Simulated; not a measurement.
Base system: NbN in the rock salt structure (space group Fm-3m, No. 225; a = 4.4220 Å; relaxed with 0.1 eV smearing). Axes: x, y, z lie along the cube axes.

(Cell as relaxed with PBE.)

Levels (PAW, earlier PAW set): PBE (420 eV, no spin-orbit coupling); r2SCAN (500 eV, no spin-orbit coupling).

Each level relaxes its own structure.

| base | PBE | r2SCAN |
|---|---|---|
| volume per atom | 10.81 Å³ | 10.74 Å³ |
| lattice parameter a | 8.356 bohr | 8.338 bohr |
| band gap | zero | zero |

It is then changed as follows: uniaxial stress, 2 GPa compression along z; all other stress components relax to zero.

```tsv
quantity	PBE	r2SCAN
shortest interatomic distance	4.164 bohr	___
secant Young's modulus along z	610 GPa	___
energy relative to the base (free energy F)	+0.2 meV/atom	___
```

Predict the r2SCAN column.


- shortest interatomic distance, r2SCAN: 4.156 bohr
- secant Young's modulus along z, r2SCAN: 650 GPa
- energy relative to the base (free energy F), r2SCAN: +0.2 meV/atom

PBE's shortest interatomic distance lies 0.008 bohr above r2SCAN's (0.2 %); PBE's secant Young's modulus along z lies 43.0 GPa below r2SCAN's; the two agree on the energy relative to the base. Neither level is exact; r2SCAN is the comparison here, not a measurement.

Load acts through the strain it causes; cell and atoms are relaxed under it. Beyond what the load breaks, stability against distortions was not tested. The final runs are not spin-polarised.
